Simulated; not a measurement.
**Yb, magnetic orders**

Take Yb in the fcc (Cu type) structure (space group Fm-3m, No. 225; a = 5.202 Å) as the base.

Each order is relaxed in cell and atoms; arrows give the starting signs on the magnetic atoms.

The values are results of plane-wave PAW DFT at the r2SCAN level (unnamed code 500 eV), no spin-orbit coupling, not measurements.

Notes on the quantities. energy relative to the base: σ→0; to 0.01 eV only: unlike meshes or grids; space group: of the atoms, moments ignored.

```json
[
 {"case": "base", "energy relative to the base": "0.00 eV/atom", "space group": "Fm-3m (No. 225)", "volume per atom": "35.18 Å³"},
 {"case": "↑↓ start, q = (0, 1/2, 1/2), 2 atoms", "energy relative to the base": "-0.02 eV/atom", "space group": "Im-3m (No. 229)", "volume per atom": "33.76 Å³"},
 {"case": "non-magnetic", "energy relative to the base": "0.00 eV/atom", "space group": "Fm-3m (No. 225)", "volume per atom": "35.18 Å³"},
 {"case": "↑↓ start, q = (0, 0, 1/2), 2 atoms", "energy relative to the base": "0.00 eV/atom", "space group": "Fm-3m (No. 225)", "volume per atom": "35.18 Å³"}
]
```

The state of the 4f shell was not checked for lower solutions. From the ↑↓ start with q = (0, 1/2, 1/2) the cell relaxed from fcc to bcc, so its lower energy and smaller volume come from the change of structure, not from magnetic order. Seeded moments were not kept for ↑↓ start, q = (0, 1/2, 1/2), 2 atoms, the base and ↑↓ start, q = (0, 0, 1/2), 2 atoms. All final runs are without spin polarisation.
